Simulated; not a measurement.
Hf: stress against strain

Hf (hcp, P6_3/mmc, 20.830 Å³/atom and stress up to 0.01 GPa in the relaxed cell, c along z) under an equal strain ε in the (0001) plane with the normal axis free, as in a coherent film. LDA in a plane-wave DFT program (PAW, default set), 420 eV, 21×21×12 Γ-centred mesh, Fermi-Dirac smearing 0.10 eV; ions are relaxed, or left where forces stay under 0.02 eV/Å, within the symmetry of each cell. Against the start cell, which lies near the measured one, the relaxed cell differs by -6.4 % in volume and -2.0 % in c; the values below rest on it. Stress is positive for a compressed cell.

Here s stands for strain and y for stress xx.

| strain (%) | stress xx (GPa) |
|---|---|
| -3.00 | ? |
| -1.50 | 3.23 |
| -1.00 | 2.14 |
| -0.50 | 1.06 |
| 0.00 | 0.00 |
| 0.50 | -1.04 |
| 1.00 | -2.06 |
| 1.50 | -3.04 |

Q: Fit y against s with a straight line, and predict the withheld value at s = -3.00.

A: Means: s 0, y 0.041. About the means, the sum of products is -14.655 and the sum of squares of s is 7.0000; the slope is their ratio. Least squares gives y = 0.041 - 2.0936·s. Residuals (row less fit): 0.049, 0.005, -0.028, -0.041, -0.034, -0.007, 0.059; standard error 0.044 (degrees of freedom: 5). The slope gives the biaxial elastic modulus of this plane = about 210 GPa. At the withheld row, y = 0.041 - 2.0936 × (-3.0) = 6.322 GPa. The calculation gives 6.54 GPa, 0.218 GPa above the prediction (2.3 % of the range of y with this row included). The row lies outside the fitted rows, so this is an extrapolation. From the scatter of the fitted rows alone, a prediction at this place has a standard error of 0.068 GPa, so the miss is 3.2 times that.

A polynomial of degree 2 through the 12 other runs of the series gives 6.64 there, closer to the calculated 6.54 than the straight line and on its other side. So curvature accounts for much of the line's miss; it shows in the residuals too, which are positive at both ends and negative in the middle. In a metal these values are sensitive to mesh and smearing; energies are taken to zero smearing, stresses follow the free energy. Rows are the converged runs of the series near zero and its far end; series whose fitted rows scatter by over a few per cent of the range, as at a crossing or softening among them, aren't shown in this form, nor equations of state whose B0' disagrees with the runs' pressures. Most that stay on the fit to the last digits aren't either.
